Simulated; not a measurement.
**Pressure series in NaF**

Consider NaF in the rock salt structure (space group Fm-3m, No. 225; a = 4.629 Å).

Cell and atoms are relaxed at each pressure.

Level of theory: DFT with PBEsol, PAW potentials and a 420 eV plane-wave cutoff, no spin-orbit coupling.

Notes on the quantities. enthalpy: H = E + PV relative to the base's energy.

```csv
case,band gap,enthalpy,lattice parameter a
base,6.20 eV,–,4.629 Å
pressure −2 GPa,5.97 eV,-0.16 eV/atom,4.700 Å
pressure −1 GPa,6.09 eV,-0.08 eV/atom,4.662 Å
pressure 0.3 GPa,6.23 eV,+0.02 eV/atom,4.620 Å
pressure 0.7 GPa,6.27 eV,+0.05 eV/atom,4.608 Å
pressure 1.5 GPa,6.35 eV,+0.11 eV/atom,4.585 Å
pressure 3 GPa,6.49 eV,+0.23 eV/atom,4.546 Å
pressure 5 GPa,6.67 eV,+0.37 eV/atom,4.500 Å
pressure 7.5 GPa,…,+0.54 eV/atom,…
pressure 10 GPa,7.04 eV,+0.71 eV/atom,4.408 Å
```

Some entries are withheld; estimate them.


- pressure 7.5 GPa, band gap: 6.86 eV
- pressure 7.5 GPa, lattice parameter a: 4.451 Å

Load acts through the strain it causes; cell and atoms are relaxed under it. Stability against distortions was not tested. No other phases were tried under pressure.
